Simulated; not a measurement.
We look at the energy of one form of Li over another. The value is E(A) − E(B), in meV per atom.

A: Li (fcc, Fm-3m), 1 atom in the cell; this is a structure built by hand that this text hasn't matched to a measured one, k-point mesh 24×24×24 on the run's own vectors.
```xyz
1
Lattice="0.0000 2.0918 2.0918 2.0918 0.0000 2.0918 2.0918 2.0918 0.0000" Properties=species:S:1:pos:R:3 pbc="T T T"
Li     0.0000     0.0000     0.0000
```

B: Li (bcc, Im-3m), 1 atom in the cell, k-point mesh 24×24×24 on the run's own vectors.
```yaml
crystal:
  lattice:
    - [-1.66235, 1.66235, 1.66235]
    - [1.66235, -1.66235, 1.66235]
    - [1.66235, 1.66235, -1.66235]
  atoms:
    - { symbol: Li, position: [0.00000, 0.00000, 0.00000] }
```

All numbers come from an electronic-structure code, plane waves with PAW, the program's default PAW set, cutoff 420 eV. The structures are at rest with PBE+D3(BJ). Neutral cells; Fermi-Dirac smearing of at most 0.10 eV in the solids, energies taken to zero width. Static lattices, no vibrational contributions.

Question: Give the value at the level PBE+D3(BJ).

Answer: -2 meV/atom for A less B, too close to call.
